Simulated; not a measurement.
# (CdSe)8/(HgS)7 zinc blende (111) superlattice on HgS (CdSe and HgS held in this type, which need not be the stable form)

A (111) superlattice of 8 double layers of CdSe and 7 of HgS (both in the zinc blende type), in-plane lattice that of HgS; the cell holds Cd8Se8Hg7S7 (CdSe and HgS held in this type, which need not be the stable form).

Computed with PBE (plane waves to 420 eV, PAW). No spin–orbit coupling; with elements this heavy it can move edges by tenths of an eV. Its k-point mesh 9×9×1, Fermi–Dirac width 0.01 eV.

```
Property                                                                                                                   Result
-----------------------------------------------------------------------  --------------------------------------------------------
period                                                                                                                    53.64 Å
in-plane lattice vector                                                                                                   4.237 Å
strain of bulk CdSe held on this lattice, in plane and along the normal                                     -3.30 %, then +2.78 %
PBE gap of the superlattice over the mesh and listed points off it       under 0.05 eV, a closing that PBE's small gaps can cause
slope of the mean potential energy in CdSe                                                                         -0.7 MV/cm × e
slope of the mean potential energy in HgS                                                                          +0.7 MV/cm × e
```

```xyz
30
Lattice="4.2368 0.0000 0.0000 -2.1184 3.6692 0.0000 0.0000 0.0000 53.6398" Properties=species:S:1:pos:R:3 pbc="T T T"
Cd     0.0000     0.0000    -0.0519
Se     0.0000     0.0000     2.6275
Cd     0.0000     2.4461     3.6332
Se     0.0000     2.4461     6.3033
Cd     2.1184     1.2231     7.3089
Se     2.1184     1.2231     9.9797
Cd     0.0000     0.0000    10.9856
Se     0.0000     0.0000    13.6566
Cd     0.0000     2.4461    14.6626
Se     0.0000     2.4461    17.3336
Cd     2.1184     1.2231    18.3394
Se     2.1184     1.2231    21.0105
Cd     0.0000     0.0000    22.0168
Se     0.0000     0.0000    24.6882
Cd     0.0000     2.4461    25.6955
Se     0.0000     2.4461    28.3664
Hg     2.1184     1.2231    29.4385
S      2.1184     1.2231    31.9999
Hg     0.0000     0.0000    32.8796
S      0.0000     0.0000    35.4613
Hg     0.0000     2.4461    36.3383
S      0.0000     2.4461    38.9223
Hg     2.1184     1.2231    39.7972
S      2.1184     1.2231    42.3832
Hg     0.0000     0.0000    43.2563
S      0.0000     0.0000    45.8439
Hg     0.0000     2.4461    46.7146
S      0.0000     2.4461    49.3033
Hg     2.1184     1.2231    50.1769
S      2.1184     1.2231    52.7701
```
